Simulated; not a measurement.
Start from CdGeAs$_{2}$ in the chalcopyrite structure (space group I-42d, No. 122; a = 6.047 Å, c = 11.490 Å).

(Cell as relaxed with PBE.)

Levels (PAW): PBE (420 eV, no spin-orbit coupling); r2SCAN (500 eV, no SOC).

Each level relaxes its own structure.

```tsv
base	PBE	r2SCAN
volume per atom	26.26 Å³	25.26 Å³
lattice parameter a	6.047 Å	5.981 Å
```

Perturbation: a hydrostatic pressure of 9 GPa.

```csv
quantity,PBE,r2SCAN
lattice parameter a,5.822 Å,5.787 Å
c/a ratio,1.874,1.863
```

PBE's lattice parameter a lies 0.035 Å above r2SCAN's (0.6 %); PBE's c/a ratio lies 0.011 above r2SCAN's. Neither level is exact; r2SCAN is the comparison here, not a measurement.

Load acts through the strain it causes; cell and atoms are relaxed under it. Stability against distortions was not tested. No other phases were tried under pressure.
